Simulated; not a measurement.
## Lu with two functionals, pressure 1.5 GPa

Base system: Lu in the hcp (Mg type) structure (space group P6_3/mmc, No. 194; a = 3.507 Å, c = 5.462 Å).

(Cell as relaxed with PBE.)

Levels (PAW, earlier PAW set): PBE (420 eV, no spin-orbit coupling); r2SCAN (500 eV, without spin-orbit coupling).

Each level relaxes its own structure.

```csv
base,PBE,r2SCAN
volume per atom,29.09 Å³,28.99 Å³
lattice parameter a,3.507 Å,3.504 Å
band gap,zero,zero
```

Perturbation: cell and atoms relaxed at a pressure of 1.5 GPa.

| quantity | PBE | r2SCAN |
|---|---|---|
| shortest interatomic distance | 3.365 Å | ___ |
| c/a ratio | 1.556 | ___ |
| band gap | zero | ___ |

Q: Given the PBE results, estimate those of r2SCAN.

A: 
- shortest interatomic distance, r2SCAN: 3.359 Å
- c/a ratio, r2SCAN: 1.553
- band gap, r2SCAN: zero

PBE's shortest interatomic distance lies 0.006 Å above r2SCAN's (0.2 %); PBE's c/a ratio lies 0.0036 above r2SCAN's; the two agree on the band gap. Neither level is exact; r2SCAN is the comparison here, not a measurement.

Load acts through the strain it causes; cell and atoms are relaxed under it. Whether these cells are dynamically stable was not tested.
